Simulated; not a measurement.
Consider ZnS in the zinc blende structure (space group F-43m, No. 216; a = 5.443 Å). Axes: x, y, z lie along the cube axes.

Structures relaxed with PBE, no SOC, earlier PAW set.

Base:

Simulated powder pattern, Mo Kα, λ = 0.71073 Å (kinematic, ideal powder, no thermal factors, no anomalous dispersion; the 10 strongest lines at most, above 2 %, up to 2θ = 40°):

```json
[
 {"2θ (°)": "12.98", "I/Imax (%)": "100", "hkl": "(111)"},
 {"2θ (°)": "15.00", "I/Imax (%)": "12", "hkl": "(200)"},
 {"2θ (°)": "21.28", "I/Imax (%)": "68", "hkl": "(220)"},
 {"2θ (°)": "25.01", "I/Imax (%)": "48", "hkl": "(311)"},
 {"2θ (°)": "26.14", "I/Imax (%)": "3.7", "hkl": "(222)"},
 {"2θ (°)": "30.27", "I/Imax (%)": "11", "hkl": "(400)"},
 {"2θ (°)": "33.07", "I/Imax (%)": "19", "hkl": "(331)"},
 {"2θ (°)": "33.95", "I/Imax (%)": "4.3", "hkl": "(420)"},
 {"2θ (°)": "37.30", "I/Imax (%)": "22", "hkl": "(422)"},
 {"2θ (°)": "39.66", "I/Imax (%)": "13", "hkl": "(511)"}
]
```

The change: compressive biaxial strain of 4.52 % in the plane normal to [110], as in epitaxy on a mismatched substrate; the out-of-plane cell vector and the atoms relax.

### Question
How do the reflections move or split?

### Answer

Simulated powder pattern, Mo Kα, λ = 0.71073 Å (kinematic, ideal powder, no thermal factors, no anomalous dispersion; the 10 strongest lines at most, above 2 %, up to 2θ = 40°):

```
2θ (°)  d (Å)  I/Imax (%)       hkl
------  -----  ----------  --------
12.89   3.165          97     (111)
13.60   3.001         100  (1 1 -1)
15.11   2.703          17     (200)
20.52   1.995          26     (202)
21.87   1.873          86     (220)
22.30   1.838          20  (2 0 -2)
24.70   1.662          37     (311)
25.84   1.589          46     (131)
30.48   1.352          15     (400)
36.76   1.127          16     (422)
```

The indices refer to the base's conventional cell; one index is shown for lines that coincide. The space group is now Imm2 (No. 44).

Whether these cells are dynamically stable was not tested.
